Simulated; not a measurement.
The structure below was relaxed with Kohn–Sham DFT with the PBEsol functional, run with PAW and 420 eV plane waves, scalar-relativistic without spin-orbit coupling, at pressure 7.5 GPa.

Space group Pm-3n (No. 223); a = 5.0745 Å, b = 5.0745 Å, c = 5.0745 Å, α = 90.00°, β = 90.00°, γ = 90.00°

| atom | site | symmetry | x | y | z |
|---|---|---|---|---|---|
| Al | 2a | m-3. | 0.0000 | 0.0000 | 0.0000 |
| Nb | 6c | -4m.2 | 0.0000 | 0.5000 | 0.2500 |

Write out a cell with all atoms.


```cif
data_Al2Nb6
_chemical_formula_sum 'Al2 Nb6'
_space_group_name_H-M_alt 'P 1'
_space_group_IT_number 1
_cell_length_a 5.07448
_cell_length_b 5.07448
_cell_length_c 5.07448
_cell_angle_alpha 90.000
_cell_angle_beta 90.000
_cell_angle_gamma 90.000
loop_
_space_group_symop_operation_xyz
  'x, y, z'
loop_
_atom_site_label
_atom_site_type_symbol
_atom_site_fract_x
_atom_site_fract_y
_atom_site_fract_z
_atom_site_occupancy
Al1 Al 0.00000 0.00000 0.00000 1
Al2 Al 0.50000 0.50000 0.50000 1
Nb1 Nb 0.25000 0.00000 0.50000 1
Nb2 Nb 0.75000 0.00000 0.50000 1
Nb3 Nb 0.50000 0.75000 0.00000 1
Nb4 Nb 0.50000 0.25000 0.00000 1
Nb5 Nb 0.00000 0.50000 0.75000 1
Nb6 Nb 0.00000 0.50000 0.25000 1
```
This is the conventional cell.

Load acts through the strain it causes; cell and atoms are relaxed under it. Stability against distortions was not tested. No other phases were tried under pressure. All final runs are without spin polarisation. The cell was made from Nb$_{3}$Al in the A15 (Cr3Si type) structure (space group Pm-3n, No. 223; a cell from a computed database, its experimental status unchecked) by this change: pressure 7.5 GPa. Nb3Al has a high density of states at the Fermi level, but it is a non-magnetic superconductor.
